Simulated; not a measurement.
Consider BN in the h-BN type structure (space group P6_3/mmc, No. 194; a = 2.5005 Å, c = 6.4117 Å).

The change: cell and atoms relaxed at P = 9 GPa.

Levels (PAW): PBEsol-D3(BJ) (420 eV, without spin-orbit coupling); HSE06 (420 eV, no spin-orbit coupling).

The geometry is relaxed with PBEsol-D3(BJ).

| Property | Result |
|---|---|
| PBEsol-D3(BJ) band gap | 3.87 eV |

Question: Predict the band gap from HSE06.

Answer: The band gap grows by 1.44 eV, from 3.87 eV to 5.32 eV.

The other levels were not relaxed again; they use the same geometry. The hybrid gap comes from the SCF mesh plus the semilocal run's edge points and a few special points and is an upper bound. Relaxations keep the symmetry of their start, so a distortion to a lower symmetry or another phase is not found.
